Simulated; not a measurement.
A thermal frame of WC (hexagonal), cell W36C36, started from the crystal [in the run: it stayed crystalline; under uneven stress (diagonal components 2.0 GPa apart)]. Level of theory: PBE (plane waves, PAW).

```yaml
plane_wave_cutoff: 420 eV
k-points: one point, (1/4, 1/4, 1/4)
spin: not polarised; no spin-orbit coupling
```

A check of the k-sampling: on the last frame of the same run a denser mesh moved the PBE forces by 0.049 eV/Å rms, the static pressure by 0.01 GPa and the free energy by 1 meV/atom.

```xyz
72
Lattice="8.9163 0.0000 0.0000 0.0000 10.3276 0.0000 0.0000 0.0000 8.6508" Properties=species:S:1:pos:R:3:forces:R:3 pbc="T T T"
C    -0.1298    1.4458    1.6579   2.308   1.653  -4.293
C     1.5373    4.1412    1.5477  -0.710  -1.153  -2.656
W    -0.0753   -0.2086   -0.0202   2.406  -0.969  -0.987
W     1.5264    2.3632    0.0836   0.319   0.644  -2.125
C     0.0228    1.5699    4.3034   0.832  -1.228   1.222
C     1.3010    3.9553    4.1951   3.058   1.374   2.072
W    -0.0063   -0.1494    2.7650   3.107  -3.956   2.287
W     1.4243    2.3404    2.8606   2.584  -0.462   0.540
C     0.0547    1.4329    7.2268  -0.065   1.060  -0.291
C     1.4117    4.1861    7.3323   1.973  -1.095  -1.989
W     0.0769   -0.2090    5.6262  -0.973   1.446   1.618
W     1.6596    2.3614    5.6974  -3.842   1.043   2.075
C    -0.0011    6.4837    1.4599   1.444   2.385  -0.329
C     1.6991    9.3246    1.3395  -2.157  -1.145  -0.299
W     0.0362    5.0919   -0.0657  -0.665  -3.584   0.738
W     1.6512    7.5638   -0.0924  -0.261   0.557  -0.425
C     0.0673    6.4683    4.1158   0.780   2.114   1.460
C     1.5184    9.1376    4.2802   0.181   2.229  -1.550
W    -0.0178    4.7114    2.8166  -1.137   5.177   0.026
W     1.6813    7.5576    2.7410  -1.963  -0.680   0.263
C     0.0315    6.6956    7.0589   1.121   0.515   1.436
C     1.5312    9.4511    6.8339   0.481  -2.647   4.138
W     0.0240    5.0539    5.7039   3.401  -1.032   2.557
W     1.5500    7.5810    5.5402  -0.020  -1.296   4.112
C     3.0098    1.5440    1.5577   0.201  -0.615  -1.695
C     4.2582    4.1175    1.4838   2.183   0.383  -0.245
W     3.0604   -0.1196   -0.0781  -1.544  -1.573   2.142
W     4.6557    2.3660    0.0959  -2.524  -0.099  -1.198
C     2.8971    1.4760    4.2772   1.424   0.012  -0.233
C     4.4845    4.1556    4.4435  -0.139  -0.478  -1.590
W     2.9900   -0.3721    2.9558   0.855   3.774  -3.002
W     4.3959    2.4471    2.8561   1.819  -0.623   1.702
C     2.9296    1.4728    7.2410   1.104   1.328  -0.146
C     4.3500    4.0318    7.3948   2.649   0.195  -2.429
W     3.0864   -0.1168    5.7267  -1.360  -2.234  -0.522
W     4.4630    2.2411    5.7935  -0.797   5.009  -0.726
C     3.2094    6.7757    1.4318  -1.462  -0.957  -1.173
C     4.3379    9.2525    1.4258   2.772   0.772   0.032
W     3.0042    5.0033   -0.1133  -0.745   0.657   3.643
W     4.7352    7.6450    0.0232  -5.812  -2.022  -1.326
C     2.9649    6.7365    4.2915   1.283  -0.930  -0.015
C     4.4944    9.2912    4.2569   1.167  -0.345   0.214
W     2.8514    5.0301    2.8507   3.368  -0.796   1.074
W     4.8492    7.4681    2.6941  -7.837   4.371   6.151
C     3.1652    6.7836    7.0958  -1.375  -0.413   0.855
C     4.4707    9.1424    7.4023   0.009   3.236  -4.162
W     3.0903    5.0429    5.7848  -1.879  -0.739  -0.898
W     4.5179    7.6728    5.6848   1.030  -2.000   0.562
C     6.1744    1.4432    1.6080  -2.033   0.902  -2.183
C     7.3533    4.1649    1.3527   0.769  -0.534   1.077
W     5.9085   -0.2092   -0.0693   2.448   0.774   1.621
W     7.6236    2.2785    0.1243  -3.138   2.412  -2.605
C     5.8081    1.6055    4.3419   2.130  -0.210  -1.182
C     7.7421    4.1539    4.5609  -5.532  -1.397  -4.332
W     6.2242   -0.1902    2.9002  -4.669  -1.185  -1.012
W     7.5335    2.3161    3.0019  -3.443   2.728  -1.372
C     5.8798    1.3452    6.9213   1.336   2.417   4.819
C     7.4272    3.9788    7.2596   0.174   1.938   0.315
W     5.9191   -0.0814    5.6162   2.471  -4.499   1.139
W     7.5241    2.5492    5.7294  -1.066  -4.928   2.971
C     6.0840    6.9465    1.3805   3.343  -4.029  -1.297
C     7.4121    9.0966    1.3640   1.301   2.177   0.430
W     6.0054    5.0911   -0.0440  -0.971  -2.773   0.927
W     7.5746    7.4722   -0.0611  -0.009   1.714   1.225
C     6.0084    6.6542    4.3520   0.735   0.684   0.660
C     7.7084    9.2979    4.2072  -2.610  -1.395   1.095
W     5.8628    5.1056    2.9254   1.219  -4.173  -0.785
W     7.6186    7.4657    2.8504  -0.552   0.872   0.022
C     6.0264    6.8813    7.2824   0.823  -2.534  -2.413
C     7.4000    9.1217    7.3264   0.841   2.254  -2.277
W     5.9302    4.9202    5.8543   1.242   1.208  -1.063
W     7.5350    7.5379    5.7926  -1.401   0.715  -2.391
```

### Question
At which temperature was this frame sampled?
A) 820 K
B) 1400 K
C) 4050 K
D) 2380 K

### Answer
D, 2380 K. The rms force component is 2.15 eV/Å.
